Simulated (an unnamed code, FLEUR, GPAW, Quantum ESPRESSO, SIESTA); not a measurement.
**One structure in several programs: KHF2 (I4/mcm, 8 atoms in the cell)**

Self-consistent single point.

```yaml
crystal:
  lattice:
    - [-2.79946, 2.79946, 3.35283]
    - [2.79946, -2.79946, 3.35283]
    - [2.79946, 2.79946, -3.35283]
  atoms:
    - { symbol: K, position: [0.75000, 0.75000, 0.00000] }
    - { symbol: K, position: [0.25000, 0.25000, 0.00000] }
    - { symbol: H, position: [0.50000, 0.00000, 0.50000] }
    - { symbol: H, position: [0.00000, 0.50000, 0.50000] }
    - { symbol: F, position: [0.35594, 0.85594, 0.21188] }
    - { symbol: F, position: [0.64406, 0.14406, 0.78812] }
    - { symbol: F, position: [0.85594, 0.64406, 0.50000] }
    - { symbol: F, position: [0.14406, 0.35594, 0.50000] }
```

Shared settings, as the unnamed code writes them: kpoints.mp_grid.grid = 3 3 3; scf.occupations.method = fermi_dirac; scf.occupations.width = 0.05 eV. Potentials and cutoffs stand in the table.

```
code                                                                                                                                 model  pressure (GPa)  largest force (eV/Å)  gap on the mesh (eV)           cutoff
----------------  ------------------------------------------------------------------------------------------------------------------------  --------------  --------------------  --------------------  ---------------
SIESTA            LDA PW92, numerical atomic orbitals DZP, PseudoDojo LDA standard norm-conserving potentials (rewritten from UPF to PSML)           -3.95                 0.255                 6.564      grid 400 Ry
GPAW                                                                         LDA (Perdew-Wang 92), GPAW PAW datasets LDA (gpaw-data 1.0.1)               –                 0.176                 6.896           950 eV
Quantum ESPRESSO                                                                       LDA (PZ), GBRV 1.5 ultrasoft (LDA) pseudopotentials           -3.23                 0.198                 6.888            40 Ry
unnamed                                                                                                LDA (PW92), PAW files made with PBE               –                 0.114                 6.906          default
FLEUR                                                     LDA (Vosko-Wilk-Nusair), all-electron FLAPW (FLEUR), scalar-relativistic valence               –                     –                 7.019  Kmax 4.8 1/bohr
```

A dash marks a value that a program does not give, or that is left out as unsure.

Gaps are read on the mesh.

The spread over the programs that give each value: largest force within 0.141 eV/Å; gap on the mesh within 0.455 eV.

SIESTA uses small atom-centred bases, whose incompleteness enters pressures, forces and empty levels differently from a plane-wave cutoff. FLEUR treats all electrons, but the usual bases taken here (sphere radii, linearisation, local orbitals, empty states) were not tested for convergence, so the values are no reference for the others. The unnamed code's pressure is given only on the 7 7 7 mesh below, at a fixed set of plane waves, as the other plane-wave codes print theirs; with its correction for the finite basis it is -2.34 GPa there (the shift shows how far the cutoff is from converged). The pressure of GPAW is left out: its cutoff lies under the one at which its stress was checked. The same LDA comes in different parametrisations, which differ slightly. In the gap, SIESTA (by 0.332) and FLEUR (by 0.123) lie more than 0.12 eV from the median of the plane-wave programs.

On the base mesh (7 7 7) the same programs gave: the unnamed code pressure -3.01 GPa, gap on the mesh 6.895 eV; Quantum ESPRESSO pressure -3.24 GPa, gap on the mesh 6.876 eV; GPAW gap on the mesh 6.884 eV; FLEUR gap on the mesh 7.001 eV; SIESTA pressure -3.84 GPa, gap on the mesh 6.564 eV.

The starting cell comes from a database of computed structures (which also holds hypothetical and non-ambient phases and stackings), without a prior relaxation at this level.

Left out of this page: ABINIT (with a known weakness of the program); CP2K (unsound by tests on forces, stress, charge or solver warnings).

Keys are those of the unnamed code.
